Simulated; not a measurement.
The parent structure is Hf in the hcp (Mg type) structure (space group P6_3/mmc, No. 194; a = 3.204 Å, c = 5.073 Å; relaxed with 0.1 eV smearing). Axes: x lies along a and z along c of the hexagonal cell.

The values are results of PBE/PAW, spin-orbit coupling left out, not measurements.

Base values:

* **Pressure**: 0.0 GPa

One thing is altered: the cell is compressed by 1.50 % along x with no lateral relaxation, atoms relaxed at fixed cell.

Predict the new pressure.

The pressure (mean of the normal stresses, compression positive) goes from zero to 1.6 GPa.

What happens to the energy relative to the base?

The energy grows by 2.9 meV/atom.

Estimate the effect on the largest internal atomic displacement.

The largest internal atomic displacement comes out as 0.012 Å.

The cells carry an imposed strain or load. Whether these cells are dynamically stable was not tested. The final runs are not spin-polarised.
